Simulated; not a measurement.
**A self-consistent single point of a (001) slab of CsPbCl3 (cut from a parent of space group no. 221; 10 atoms in the cell) with the unnamed code**

Level of theory: PBE (plane waves, PAW; the unnamed code).

The input file:

Unnamed-code input:
```yaml
crystal:
  lattice:
    - [5.63805000, 0.00000000, 0.00000000]
    - [0.00000000, 5.63805000, 0.00000000]
    - [0.00000000, 0.00000000, 22.45698600]
  atoms:
    - { symbol: Cs, position: [0.00000000, 0.00000000, 0.43723500] }
    - { symbol: Pb, position: [0.50000000, 0.50000000, 0.31170700] }
    - { symbol: Cl, position: [0.50000000, 0.00000000, 0.31170700] }
    - { symbol: Cl, position: [0.00000000, 0.50000000, 0.31170700] }
    - { symbol: Cl, position: [0.50000000, 0.50000000, 0.43723500] }
    - { symbol: Cs, position: [0.00000000, 0.00000000, 0.68829300] }
    - { symbol: Pb, position: [0.50000000, 0.50000000, 0.56276500] }
    - { symbol: Cl, position: [0.50000000, 0.00000000, 0.56276500] }
    - { symbol: Cl, position: [0.00000000, 0.50000000, 0.56276500] }
    - { symbol: Cl, position: [0.50000000, 0.50000000, 0.68829300] }
basis:
  ecutwfc: 420.0
kpoints:
  mp_grid: { grid: [3, 3, 1] }
hamiltonian:
  xc: pbe
  pseudopotentials: { kind: paw }
scf:
  occupations: { method: fermi_dirac, width: 0.05 }
output:
  forces: true
  eigenvalues: true
  stress: true
```

Log, with long lists cut:

```
WARN dft: RAYON_NUM_THREADS=1 ignored (pool sized by the plan → 1); use --threads N
Pseudopotentials: kind: paw
Pseudopotential: Cs, paw, valence charge 9
Pseudopotential: Pb, paw, valence charge 14
Pseudopotential: Cl, paw, valence charge 7
Crystal: 10 atoms, lattice volume = 713.854 Å³
Basis set: ecut = 420 eV, 13935 PW (Γ), exchange–correlation on 80×80×320 points (8 copies of the dense FFT grid, shifted against one another)
Bands: 54, of which v1, the nominal top of the filled ones, is band 44 counted from 1 (43 counted from 0)
Symmetry: 8 space group operations
Space group: P4mm (ITA 99), of the structure as read, at distance tolerance 8.9e-5 Å
k-points: 3 of 9
Initial density: superposition of atomic densities (neutral atoms: chi_scale 0, normalization atom), corrected by the library's trained network
Initial wavefunctions: pseudopotential atomic-orbital guess
Eigensolver: davidson
Functional: x = pbe(κ = 0.804, μ = 0.2195149727645171), c = pbe(β = 0.06672455060314922)
SCF iter   1: F=—  HF=-41646.201355 eV  |F-HF|=—  |Δ(HF+E_count)|=         —  Δρ=1.32e-3  dr2=7.58e-2  ethr=1.77e-3  ⟨swp⟩=11.0  Hψ=870  notcnv=0  defer=3
all-band conjugate gradients solve this SCF's bands
preconditioner: auto → Resta (q_TF=auto, 1.925 Å⁻¹)
SCF iter   2: F=—  HF=-41646.181401 eV  |F-HF|=—  |Δ(HF+E_count)|=   2.00e-2  Δρ=5.30e-4  dr2=4.23e-3  ethr=8.62e-5  ⟨swp⟩=2.7  Hψ=259  notcnv=0  defer=14
SCF iter   3: F=—  HF=-41646.180742 eV  |F-HF|=—  |Δ(HF+E_count)|=   6.59e-4  Δρ=2.30e-4  dr2=5.99e-4  ethr=4.81e-6  ⟨swp⟩=2.0  Hψ=251  notcnv=0  defer=14
SCF iter   4: F=—  HF=-41646.180927 eV  |F-HF|=—  |Δ(HF+E_count)|=   1.85e-4  Δρ=7.20e-5  dr2=4.55e-5  ethr=6.81e-7  ⟨swp⟩=2.0  Hψ=292  notcnv=0  defer=14
SCF iter   5: F=—  HF=-41646.180800 eV  |F-HF|=—  |Δ(HF+E_count)|=   1.27e-4  Δρ=2.05e-5  dr2=3.71e-6  ethr=5.17e-8  ⟨swp⟩=2.0  Hψ=267  notcnv=0  defer=14
SCF iter   6: F=—  HF=-41646.180802 eV  |F-HF|=—  |Δ(HF+E_count)|=   1.53e-6  Δρ=6.97e-6  dr2=7.98e-7  ethr=4.22e-9  ⟨swp⟩=2.0  Hψ=269  notcnv=0  defer=14
SCF iter   7: F=-41646.180802 eV  HF=-41646.180802 eV  |F-HF|=2.63e-8  |Δ(HF+E_count)|=  5.02e-10  Δρ=1.90e-6  dr2=3.46e-8  ethr=1.14e-10  ⟨swp⟩=17.7  Hψ=1098  notcnv=0
SCF 1 converged in 7 iterations: F = -41646.180802 eV  dr2 = 3.46e-8
SCF converged after 7 iterations
Free energy (F): -41646.180802 eV
Harris-Foulkes:  -41646.180802 eV  (|F-HF|=2.63e-8)
Internal energy: -41646.180802 eV  (E = F + TS)
E sigma→0 (E₀):  -41646.180802 eV
Fermi energy:    0.312364 eV
--- Per-component energies (eV) ---
  E_band       = -837.465124
  E_kinetic    = 1821.888291
  E_local      = -27053.267696  (includes V_loc(G=0)·N_el)
  E_nonlocal   = 931.195267
  E_hartree    = 12697.404669
  E_xc         = -1434.348727
  E_vxc        = -1250.769044  (∫ρ·V_xc dr)
  E_paw        = -34894.003839  (= ΣΔE_a)
  E_vpaw       = -681.313534  (= ΣTr[D̂ρ^β])
  E_aug_tail   = 0.000639  (compensation charges beyond the density's cutoff)
  E_ewald      = 6284.950594
  E_smearing   = -0.000000  (= −TS)
  E_closure    = -0.000000  (closes the sum)
  Σ components = -41646.180802   (vs F -41646.180802, Δ=0.00e0)
--- Forces (eV/Å), atoms counted from 1 ---
  atom   1  Cs    -0.00000000     0.00000000    -0.14097181
  atom   2  Pb     0.00000000    -0.00000000     0.10479823
  atom   3  Cl     0.00000000    -0.00000000     0.12365159
  atom   4  Cl     0.00000000    -0.00000000     0.12365159
  atom   5  Cl    -0.00000000     0.00000000    -0.62340630
  atom   6  Cs    -0.00000000    -0.00000000    -0.34336550
  atom   7  Pb     0.00000000     0.00000000     0.34976271
  atom   8  Cl     0.00000000     0.00000000     0.04762943
  atom   9  Cl     0.00000000     0.00000000     0.04762943
  atom  10  Cl     0.00000000    -0.00000000     0.31052293
  max |Σ_I F_I| component: 9.77e-5 eV/Å
--- Stress (GPa, compression-positive) ---
        0.152615       0.000000      -0.000000
        0.000000       0.152615       0.000000
       -0.000000       0.000000       0.007938
  P = ⅓ Tr σ = 0.1044 GPa (1.044 kbar)
  The stress holds the Pulay correction. Without it, at fixed plane waves, as pw.x and ABINIT print it: P = 0.1017 GPa
--- Band table (eV) ---
  k-point 0: bands = ["-22.1495", "-21.3784", "-17.0325", "-17.0032", "-16.9409", "-16.8922", "-16.8922", "-16.8710", "-16.8169", "-16.7095", "-16.7035", "-16.7035", "-15.1978", "-14.8655", "-14.5028", "-14.4738", "-14.2487", "-14.0707", "-8.9775", [...]
  k-point 1: bands = ["-22.1484", "-21.3770", "-17.0268", "-16.9500", "-16.9060", "-16.8931", "-16.8922", "-16.8248", "-16.8178", "-16.7105", "-16.7045", "-16.7034", "-15.0880", "-14.8370", "-14.6659", "-14.4787", "-14.2668", "-14.2348", "-8.9779", [...]
  k-point 2: bands = ["-22.1474", "-21.3758", "-17.0022", "-16.9115", "-16.8931", "-16.8931", "-16.8259", "-16.8198", "-16.8187", "-16.7116", "-16.7045", "-16.7045", "-15.0166", "-14.8151", "-14.7904", "-14.4690", "-14.3555", "-14.2993", "-8.9794", [...]
```

The run converged in 7 iterations.

The starting cell has typed, rounded lattice constants, without a prior relaxation at this level. The slab is cut from that crystal, and its faces are unrelaxed. Its lattice was rescaled by up to half a per cent. Spin-orbit coupling is off. Spin polarisation is off, though cut faces can carry moments; a gap of a slab can lie between surface states. The two faces of this cut differ, and no dipole correction was used. Another mesh or the band path of this cell gives a smaller gap, so this value is not converged in the mesh.
